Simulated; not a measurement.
Starting structure for a constructed model of the (110) surface of bcc Ta, a pseudomorphic layer of V in the host's stacking (bottom of the slab: a bare face, its two planes held).

```yaml
crystal:
  lattice:
    - [2.87436, 0.00000, 0.00000]
    - [-0.95812, 2.70998, 0.00000]
    - [0.00000, 0.00000, 31.00000]
  atoms:
    - { symbol: Ta, position: [0.50000, 0.50000, 0.26380] }
    - { symbol: Ta, position: [0.00000, 0.00000, 0.33950] }
    - { symbol: Ta, position: [0.50000, 0.50000, 0.41521] }
    - { symbol: Ta, position: [0.00000, 0.00000, 0.49092] }
    - { symbol: Ta, position: [0.50000, 0.50000, 0.56662] }
    - { symbol: Ta, position: [0.00000, 0.00000, 0.64233] }
    - { symbol: V, position: [0.50000, 0.50000, 0.73620] }
```

Level of theory: PBE (plane waves to 420 eV, PAW).

Set-up: 7 atoms, 14.6 Å thick at the start; mesh 14x14x1; 0.1 eV smearing; dipole correction on; 2 atoms held, the rest relaxed; start symmetry kept, larger cells not searched; spin-polarised, no spin-orbit, no U. Held atoms (counted from 1): 1, 2.

**Question.** Which atoms move most when this structure relaxes, how far, and what energy is gained?

**Answer.** the energy falls by 1.07 eV. The run ends with a moment of 1.3 μB a cell. It is one candidate, not shown to be the stable structure of the face. Moves over a fifth of the largest (Å, atoms counted from 1):

```csv
atom,Δx,Δy,Δz
V7,0.00,0.00,-0.90
```

Path of the relaxation:

| step | E − E_final (eV) | largest force component (eV/Å) |
|---|---|---|
| 1 | 1.074 | 1.474 |
| 2 | 0.614 | 1.500 |
| 3 | 0.246 | 1.165 |
| 4 | 0.064 | 0.288 |
| 5 | 0.009 | 0.175 |
| 6 | 0.000 | 0.044 |
| 7 | 0.000 | 0.006 |
